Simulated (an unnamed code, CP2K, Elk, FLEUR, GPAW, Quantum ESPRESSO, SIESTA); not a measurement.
# BaTiO3 (Pm-3m, 5 atoms in the cell) computed with different codes at matched settings

Self-consistent single point, at a second geometry (lattice scaled by 0.98). First geometry:

```
CELL_PARAMETERS angstrom
      4.06940     0.00000     0.00000
      0.00000     4.06940     0.00000
      0.00000     0.00000     4.06940
ATOMIC_POSITIONS crystal
  Ba 0.50000 0.50000 0.50000
  Ti 0.00000 0.00000 0.00000
  O  0.50000 0.00000 0.00000
  O  0.00000 0.50000 0.00000
  O  0.00000 0.00000 0.50000
```

Shared settings, as the unnamed code writes them: kpoints.mp_grid.grid = 4 4 4; scf.occupations.method = fixed. Potentials and cutoffs stand in the table.

```
code                                                                                                                                model  ΔF from the first geometry (meV/atom)  gap on the mesh (eV)           cutoff
----------------  -----------------------------------------------------------------------------------------------------------------------  -------------------------------------  --------------------  ---------------
FLEUR                                                                        PBE, all-electron FLAPW (FLEUR), scalar-relativistic valence                                   -4.3                 1.783  Kmax 4.6 1/bohr
CP2K                                                              PBE, GPW, DZVP-MOLOPT-SR-GTH basis, GTH-PBE potentials (GTH_POTENTIALS)                                    4.6                 1.676      grid 600 Ry
Quantum ESPRESSO                                                          PBE, PseudoDojo standard norm-conserving (PBE) pseudopotentials                                   -6.9                 1.833            85 Ry
unnamed                                                                                                            PBE, default PAW files                                   -5.1                 1.815          default
SIESTA            GGA PBE, numerical atomic orbitals DZP, PseudoDojo PBE standard norm-conserving potentials (rewritten from UPF to PSML)                                    5.8                 1.753      grid 300 Ry
Elk                                        PBE, all-electron FP-LAPW, Elk's shipped species files, APW+lo basis with extra local orbitals                                   -4.2                 1.831       rgkmax 7.5
GPAW                                                                                         PBE, GPAW PAW datasets PBE (gpaw-data 1.0.1)                                    2.2                 1.788           950 eV
```

For the unnamed code (by 0.5 GPa) the energy change implies a higher mean pressure, against the two pressures taken at fixed plane waves, than for the other programs: a sign of finite-basis (Pulay) stress. The pressure that the unnamed code reports by default is corrected for it.

Gaps are read on the mesh.

The spread over the programs that give each value: ΔF from the first geometry within 12.7 meV/atom; gap on the mesh within 0.157 eV.

CP2K and SIESTA use small atom-centred bases, whose incompleteness enters pressures, forces and empty levels differently from a plane-wave cutoff. FLEUR and Elk treat all electrons, but the usual bases taken here (sphere radii, linearisation, local orbitals, empty states) were not tested for convergence, so the values are no reference for the others. In the pressure, CP2K (by 2.73) and SIESTA (by 2.98) lie more than 1 GPa from the median of the plane-wave programs. In the gap, CP2K (by 0.140) lies more than 0.12 eV from the median of the plane-wave programs.

The starting cell comes from a database of computed structures (which also holds hypothetical and non-ambient phases and stackings), without a prior relaxation at this level. Its lattice was rescaled by a random factor within 2.5 % of one. For this run, on top of that: lattice scaled by 0.98.

Left out of this page: ABINIT (with a known weakness of the program).

Keys are those of the unnamed code.
